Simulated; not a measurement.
## Thickness series in ZrSe2

Take ZrSe₂ in the CdI2 type structure (space group P-3m1, No. 164; layered, stacked along the Cartesian z axis) as the base.

```
CELL_PARAMETERS angstrom
      3.78852     0.00000     0.00000
     -1.89426     3.28095     0.00000
      0.00000     0.00000     6.18210
ATOMIC_POSITIONS crystal
  Zr 0.00000 0.00000 0.00000
  Se 0.33333 0.66667 0.25371
  Se 0.66667 0.33333 0.74629
```

Free-standing slabs (3 atom(s) a layer) normal to the stacking axis with 15 Å of vacuum; in-plane cell relaxed.

The values are results of r2SCAN+rVV10 (plane waves to 500 eV, PAW, no SOC), not measurements.

Notes on the quantities. excess energy per area of both faces: slab less bulk energy over the cell's area: twice a surface energy.

```json
[
 {"case": "base", "excess energy per area of both faces": "–", "smallest direct gap": "1.34 eV", "band gap": "0.59 eV"},
 {"case": "1 layer", "excess energy per area of both faces": "0.30 J/m²", "smallest direct gap": "1.44 eV", "band gap": "0.84 eV"},
 {"case": "2 layers", "excess energy per area of both faces": "0.32 J/m²", "smallest direct gap": "1.41 eV", "band gap": "0.76 eV"},
 {"case": "3 layers", "excess energy per area of both faces": "0.32 J/m²", "smallest direct gap": "1.39 eV", "band gap": "0.72 eV"},
 {"case": "4 layers", "excess energy per area of both faces": "0.32 J/m²", "smallest direct gap": "1.38 eV", "band gap": "0.70 eV"}
]
```

The excess energy carries the mismatch between the slab's and the bulk's meshes. No phonon test of stability was made.

The program is a code for electronic structure.
